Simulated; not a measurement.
Step 5 of the relaxation of O vacancy in beta Ga2O3, charge +2: positions (Å) and forces (eV/Å). Computed with PBE, PAW (plane waves to 420 eV). 2×2×2 shifted k-points, no spin polarisation. The relaxation began from host sites, with small random moves.

```
119
Lattice="12.4550 0.0000 0.0019 0.0000 9.2503 0.0000 -2.7845 0.0000 11.4200" Properties=species:S:1:pos:R:3:forces:R:3 pbc="T T T"
Ga    -0.5870    -0.0029     4.9998   -0.5587   -0.0069   -0.0497
Ga     1.5598     1.6784     1.6377    0.0357   -0.0661    0.0118
Ga     3.5141     0.0004     3.9547   -0.0809    0.0127    0.0858
Ga     4.8124     1.5307     1.1774   -0.0107    0.0161   -0.0072
Ga     6.2963     1.5768     4.5631   -0.0439    0.0181   -0.0161
Ga     7.7665    -0.0004     1.7695    0.0155    0.0047    0.0031
Ga     9.5033     1.5760     3.8597    0.1240    0.0712   -0.0191
Ga    11.0834    -0.0036     1.1808    0.0117    0.0381    0.0933
O     -0.9757     1.5621     4.1743    0.1450   -0.1023    0.0158
O      1.8128    -0.0024     0.7034   -0.0341    0.0279   -0.0206
O      3.3732     1.4513     2.4909    0.0360    0.0014   -0.0284
O      2.9141     1.4934     5.0501    0.0795   -0.0137    0.0426
O      5.8051    -0.0002     1.5015    0.0235   -0.0032    0.0074
O      5.3478     0.0012     4.2670    0.0850   -0.0078   -0.0085
O      8.0959     1.5478     0.6261   -0.0108   -0.0075    0.0021
O      7.6179     1.5438     3.2219    0.0146   -0.0337    0.0172
O      9.6960    -0.0008     2.4718   -0.0529    0.0018   -0.0187
O      9.3741    -0.0015     5.0797    0.3023   -0.0005    0.1170
O     12.0887     1.5470     1.5014   -0.0259    0.0121   -0.0630
Ga    -1.3966    -0.0004    10.2637    0.0707   -0.0144    0.0476
Ga     0.1517     1.5736     7.5896    0.0496   -0.1233   -0.1000
Ga     1.9175     0.0005     9.6510   -0.0535   -0.0065   -0.0258
Ga     3.4084     1.5381     6.8762   -0.0491    0.0038   -0.0527
Ga     4.8449     1.5425    10.2469   -0.0011    0.0023    0.0016
Ga     6.3497     0.0001     7.5198   -0.0436   -0.0012   -0.0131
Ga     8.1158     1.5437     9.6357    0.0098    0.0307    0.0440
Ga     9.6169    -0.0005     6.9472   -0.1298    0.0051    0.1493
O     -2.3781     1.5420     9.9741   -0.0184    0.0248   -0.0035
O      0.5033    -0.0013     6.4218   -0.0595    0.0089   -0.0132
O     -0.0187     0.0011     8.9781   -0.0269   -0.0070    0.1090
O      2.0681     1.5407     8.2154    0.0299   -0.0061    0.0072
O      1.5376     1.5426    10.8105   -0.0031    0.0084    0.0084
O      4.4183     0.0007     7.1457    0.0023   -0.0052   -0.0071
O      3.8477    -0.0003     9.9604    0.0037   -0.0037    0.0099
O      6.7539     1.5383     6.3496    0.0378   -0.0207    0.0104
O      6.2068     1.5401     8.9337    0.0058   -0.0045   -0.0080
O      8.2745    -0.0002     8.2300    0.0287   -0.0039   -0.0238
O      7.8034    -0.0010    10.8167    0.0015   -0.0004   -0.0332
O     10.6712     1.5295     7.1614   -0.0513   -0.0033   -0.0491
Ga     0.0525     3.0829     4.5320   -0.1504   -0.0561    0.0364
Ga     1.5485     4.6239     1.7823   -0.0108    0.0214    0.0270
Ga     3.2869     3.0828     3.9333   -0.0277   -0.0076   -0.0234
Ga     4.8153     4.6239     1.1619   -0.0513    0.0011    0.0758
Ga     6.2161     4.6267     4.5267    0.0208   -0.0233   -0.0101
Ga     7.7465     3.0918     1.7816    0.0196    0.0163    0.0098
Ga     9.5351     4.6235     3.9115    0.0419    0.0005    0.0438
Ga    11.0541     3.0877     1.1685    0.0358   -0.0179    0.0695
O     -0.9522     4.6231     4.2302    0.0271   -0.0260   -0.0110
O      1.9365     3.1443     0.5492    0.0242    0.0229   -0.0901
O      1.3896     3.0533     3.1873    0.0400    0.0133   -0.0700
O      3.4441     4.6204     2.4874    0.0308    0.0183    0.0007
O      2.9197     4.6247     5.0873   -0.0174   -0.0016   -0.0049
O      5.7884     3.0733     1.4943    0.0053   -0.0014   -0.0088
O      5.2216     3.0666     4.2434    0.0362    0.0004    0.0081
O      8.0905     4.6253     0.6212   -0.0232   -0.0094   -0.0336
O      7.5950     4.6245     3.2209   -0.0097    0.0047   -0.0109
O      9.6902     3.0931     2.4764   -0.0360    0.0026   -0.0495
O      9.1974     3.0784     5.0741   -0.0539    0.0340    0.0575
O     12.0728     4.6241     1.4580    0.0090    0.0080   -0.0315
Ga    -1.3940     3.0989    10.1832    0.0096    0.0007    0.0047
Ga     0.1674     4.6240     7.4639    0.0036    0.0186   -0.0468
Ga     1.9227     3.0879     9.6343   -0.0080    0.0027    0.0123
Ga     3.4328     4.6252     6.8874    0.0043   -0.0029   -0.0256
Ga     4.8464     4.6251    10.2392    0.0083    0.0027    0.0227
Ga     6.3727     3.0862     7.5021   -0.0080   -0.0024   -0.0250
Ga     8.1194     4.6241     9.6146    0.0090    0.0007    0.0014
Ga     9.6598     3.0852     6.8767    0.0087    0.0089   -0.0594
O     -2.3976     4.6245     9.9227   -0.0040   -0.0046   -0.0018
O      0.5087     3.0582     6.3255    0.0168    0.0371    0.0243
O     -0.0059     3.0895     8.9181   -0.0231    0.0244    0.0117
O      2.0653     4.6252     8.1909   -0.0124   -0.0038    0.0252
O      1.5637     4.6242    10.7898    0.0213    0.0013   -0.0183
O      4.4225     3.0710     7.1424    0.0093    0.0108    0.0025
O      3.8518     3.0832     9.9505   -0.0090    0.0003   -0.0067
O      6.7098     4.6258     6.3195   -0.0148    0.0036    0.0238
O      6.2098     4.6250     8.9213   -0.0045   -0.0009    0.0096
O      8.2985     3.0788     8.1959   -0.0049   -0.0039    0.0223
O      7.7889     3.0818    10.8019   -0.0134    0.0084   -0.0326
O     10.6724     4.6248     7.1572   -0.0035    0.0052    0.0263
Ga     0.0439     6.1629     4.5344   -0.0715    0.1077   -0.0665
Ga     1.5650     7.5709     1.6380    0.0002    0.0225   -0.0069
Ga     3.2805     6.1673     3.9356    0.0262    0.0044   -0.0292
Ga     4.8140     7.7181     1.1757   -0.0097   -0.0084   -0.0021
Ga     6.2924     7.6722     4.5622   -0.0430    0.0062   -0.0136
Ga     7.7459     6.1573     1.7819    0.0258   -0.0122    0.0076
Ga     9.5006     7.6733     3.8597    0.1416   -0.0765   -0.0242
Ga    11.0531     6.1605     1.1687    0.0364    0.0011    0.0563
O     -0.9726     7.6888     4.1591    0.1382    0.0960    0.0703
O      1.9398     6.1047     0.5458    0.0158   -0.0289   -0.0375
O      1.3926     6.1979     3.1856   -0.0363   -0.0231   -0.0129
O      3.3792     7.7970     2.4918   -0.0043    0.0006   -0.0291
O      2.9232     7.7590     5.0517    0.0273   -0.0038    0.0121
O      5.7888     6.1752     1.4905    0.0066   -0.0072    0.0008
O      5.2190     6.1827     4.2398    0.0305    0.0019    0.0116
O      8.0969     7.7020     0.6261   -0.0146    0.0033    0.0039
O      7.6162     7.7057     3.2218    0.0113    0.0262    0.0216
O      9.6904     6.1557     2.4775   -0.0460   -0.0043   -0.0573
O      9.1996     6.1694     5.0739   -0.0532   -0.0191    0.0459
O     12.0892     7.6998     1.4934    0.0256   -0.0396   -0.0478
Ga    -1.3941     6.1500    10.1817    0.0124    0.0073    0.0054
Ga     0.1518     7.6769     7.5896    0.0611    0.1058   -0.0941
Ga     1.9223     6.1615     9.6353   -0.0096    0.0015    0.0034
Ga     3.4075     7.7131     6.8763   -0.0257   -0.0016   -0.0146
Ga     4.8453     7.7071    10.2468   -0.0062    0.0023    0.0045
Ga     6.3715     6.1650     7.5029   -0.0045   -0.0068   -0.0264
Ga     8.1164     7.7045     9.6359    0.0061   -0.0309    0.0402
Ga     9.6595     6.1645     6.8761    0.0147   -0.0143   -0.0385
O     -2.3778     7.7070     9.9693   -0.0083   -0.0162    0.0000
O      0.5082     6.1923     6.3224    0.0201   -0.0485    0.0746
O     -0.0051     6.1592     8.9167   -0.0303   -0.0179    0.0104
O      2.0673     7.7096     8.2147    0.0303    0.0076    0.0141
O      1.5364     7.7079    10.8097    0.0011   -0.0091    0.0068
O      4.4207     6.1795     7.1443    0.0205   -0.0058   -0.0022
O      3.8510     6.1670     9.9512   -0.0030   -0.0049   -0.0068
O      6.7518     7.7113     6.3488    0.0387    0.0236    0.0053
O      6.2067     7.7092     8.9332    0.0088    0.0070   -0.0062
O      8.2991     6.1711     8.1958   -0.0093    0.0062    0.0171
O      7.7876     6.1655    10.8012   -0.0093   -0.0012   -0.0228
O     10.6732     7.7204     7.1576   -0.0656   -0.0035   -0.0543
```

The cell's energy here lies 0.20 eV above the relaxed end, reached after 10 steps.
